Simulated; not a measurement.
Worked example: self-consistent single point of a (110) slab of GaP (cut from a parent of space group no. 216; 12 atoms in the cell).

Level of theory: PBE (plane waves, PAW).

The change in words: vacuum of 6 angstrom (first run: 14 Å); efield.axis: default → 3; efield.dipole_correction: default → true. Reference geometry:
```
GaP
1.0
    5.46635     0.00000     0.00000
    0.00000     3.86529     0.00000
    0.00000     0.00000    23.66320
Ga P
6 6
Direct
  0.00000   0.25000   0.37749
  0.50000   0.75000   0.29582
  0.00000   0.25000   0.54084
  0.50000   0.75000   0.45916
  0.00000   0.25000   0.70418
  0.50000   0.75000   0.62251
  0.25000   0.25000   0.29582
  0.75000   0.75000   0.37749
  0.25000   0.25000   0.45916
  0.75000   0.75000   0.54084
  0.25000   0.25000   0.62251
  0.75000   0.75000   0.70418
```

Reference input (self-consistent single point, DFT, PBE, plane waves, default PAW files): basis.ecutwfc = 30.9 Ry; kpoints.mp_grid.grid = 3 5 1; hamiltonian.xc = pbe; hamiltonian.pseudopotentials = {kind: paw} (the program's default PAW files); scf.occupations.method = fermi_dirac; scf.occupations.width = 0.0015 Ry. This run's input differs from it in these lines:

Input:
```diff
@@ -5,16 +5,16 @@
     - [0.000000, 3.865293, 0.000000]
-    - [0.000000, 0.000000, 23.663199]
+    - [0.000000, 0.000000, 15.663199]
   atoms:
-    - { symbol: Ga, position: [0.000000, 0.250000, 0.377493] }
-    - { symbol: Ga, position: [0.500000, 0.750000, 0.295818] }
-    - { symbol: Ga, position: [0.000000, 0.250000, 0.540836] }
-    - { symbol: Ga, position: [0.500000, 0.750000, 0.459164] }
-    - { symbol: Ga, position: [0.000000, 0.250000, 0.704182] }
-    - { symbol: Ga, position: [0.500000, 0.750000, 0.622511] }
-    - { symbol: P, position: [0.250000, 0.250000, 0.295818] }
-    - { symbol: P, position: [0.750000, 0.750000, 0.377493] }
-    - { symbol: P, position: [0.250000, 0.250000, 0.459164] }
-    - { symbol: P, position: [0.750000, 0.750000, 0.540836] }
-    - { symbol: P, position: [0.250000, 0.250000, 0.622511] }
-    - { symbol: P, position: [0.750000, 0.750000, 0.704182] }
+    - { symbol: Ga, position: [0.000000, 0.250000, 0.314922] }
+    - { symbol: Ga, position: [0.500000, 0.750000, 0.191532] }
+    - { symbol: Ga, position: [0.000000, 0.250000, 0.561693] }
+    - { symbol: Ga, position: [0.500000, 0.750000, 0.438307] }
+    - { symbol: Ga, position: [0.000000, 0.250000, 0.808468] }
+    - { symbol: Ga, position: [0.500000, 0.750000, 0.685084] }
+    - { symbol: P, position: [0.250000, 0.250000, 0.191532] }
+    - { symbol: P, position: [0.750000, 0.750000, 0.314922] }
+    - { symbol: P, position: [0.250000, 0.250000, 0.438307] }
+    - { symbol: P, position: [0.750000, 0.750000, 0.561693] }
+    - { symbol: P, position: [0.250000, 0.250000, 0.685084] }
+    - { symbol: P, position: [0.750000, 0.750000, 0.808468] }
 basis:
@@ -26,2 +26,5 @@
   pseudopotentials: { kind: paw }
+efield:
+  axis: 3
+  dipole_correction: true
 scf:
@@ -31,3 +34,2 @@
   eigenvalues: true
-  stress: true
```

Output (repeated stretches shortened):

```
SCF iter   1: F=—  HF=-27233.974375 eV  |F-HF|=—  |Δ(HF+E_count)|=         —  Δρ=2.72e-3  dr2=5.56e-2  ethr=1.77e-3  p=-0.000 e·Å  D=-1.15e-6 V/Å  ΔV_dip=0.00 eV  dr2_dipole=1.16e-7  V_vac-E_F(+/−)=3.89/4.12 eV  ⟨swp⟩=8.7  Hψ=1718  notcnv=0  defer=2
all-band conjugate gradients solve this SCF's bands
efield: sawtooth ramp at fractional position 0.9500 (placed from the atoms, in the widest stretch of the axis that holds none …
   [... lines left out ...]
WARN: efield: at this solve's end the planar-averaged density reaches 4.53e-2 e/Å³ inside the ramp window [0.8862, 0.1138] (bound 1e-5 e/Å³) …
SCF 1 converged in 10 iterations: F = -27233.955612 eV  dr2 = 1.31e-8
Free energy (F): -27233.955612 eV
Internal energy: -27233.955612 eV  (E = F + TS)
E sigma→0 (E₀):  -27233.955612 eV
Fermi energy:    4.178025 eV
Dipole field:    D = -0.000002 V/Å  (p = -0.000004 e·Å, saw-weighted, corrected)
Work function:   Φ+ = withheld (plateau slope 3.8e0 eV/Å)   Φ− = withheld (plateau slope 2.6e0 eV/Å)
Levels:          The Fermi level and band energies are counted from a zero that moves with the ramp; work functions are not
Vacuum region:   at the solve's end the planar-averaged density reaches 4.53e-2 e/Å³ inside the ramp window [0.8862, 0.1138] (bound 1e-5 e/Å³)
--- Forces (eV/Å), atoms counted from 1 ---
  atom   1  Ga     0.27559626     0.00000000     0.14923733
  atom   2  Ga    -1.20110708     0.00000000     1.33383211
   [... lines left out ...]
  atom   6  Ga     0.27564149     0.00000000    -0.14993312
  atom   7  P      0.35734418    -0.00000000    -1.39740232
  atom   8  P      0.66039567     0.00000000    -0.56271840
  atom   9  P      0.09892848     0.00000000     0.16315528
  atom  10  P      0.09861029     0.00000000    -0.16265201
  atom  11  P      0.66040600     0.00000000     0.56184379
  atom  12  P      0.35762014    -0.00000000     1.39777351
```

The run converged in 10 iterations. Against the reference run the free energy hardly moves (within 1 meV/atom), the largest force moves little (1.794 to 1.795 eV/Å) and the gap on the mesh goes from 0.732 to 0.693 eV.

The starting cell has typed, rounded lattice constants, without a prior relaxation at this level. The slab is cut from that crystal, and its faces are unrelaxed. Its lattice was rescaled by up to half a per cent. Spin polarisation is off, though cut faces can carry moments; a gap of a slab can lie between surface states. Forces in this geometry exceed 1 eV/Å.
